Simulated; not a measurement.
H on the 1x1 (101) (indexed on the two-atom tetragonal cell) surface of TiAl (cut with top plane Al + Ti), one in a 2x1 cell, energies for each (28.0 Å²). Energies are against ½ H2(g), without zero-point or thermal terms; each row is named by its start.

The numbers are results of PBE (plane waves to 420 eV, PAW), not measurements.

Set-up: 17 atoms, 7.1 Å thick at the start under the adsorbate (thin: gaps and levels are the slab's own); mesh 5x6x1; 0.1 eV smearing; dipole correction on; 8 atoms held, the rest relaxed; each run with such symmetry as its start has; no spin, no spin-orbit, no U, no dispersion correction.

A negative adsorption energy means that the adsorbate is more stable on the surface than in its reference. Heights count from the host atoms within 0.3 Å of the top one.

```
starting site                           E_ads (eV)  height (Å)  nearest host atom (Å)  bonded to  Δ work function (eV)  lateral drift (Å)
--------------------------------------  ----------  ----------  ---------------------  ---------  --------------------  -----------------
top Al                                       -0.91        1.02                Ti 1.92  Al + 2 Ti                  0.02                1.7
top Ti                                       -0.20        1.11                Ti 1.88  2 Al + Ti                  0.12                1.4
hollow Al-Ti-Ti over Al at depth 2.4 Å       -0.82        0.97                Ti 1.92  Al + 2 Ti                 -0.04                0.0
hollow Al-Ti-Ti over Al at depth 4.7 Å       -0.91        1.02                Ti 1.93  Al + 2 Ti                  0.02                0.1
bridge Ti-Ti (span 2.8 Å)                    -0.91        1.02                Ti 1.93  Al + 2 Ti                  0.02                0.8
```
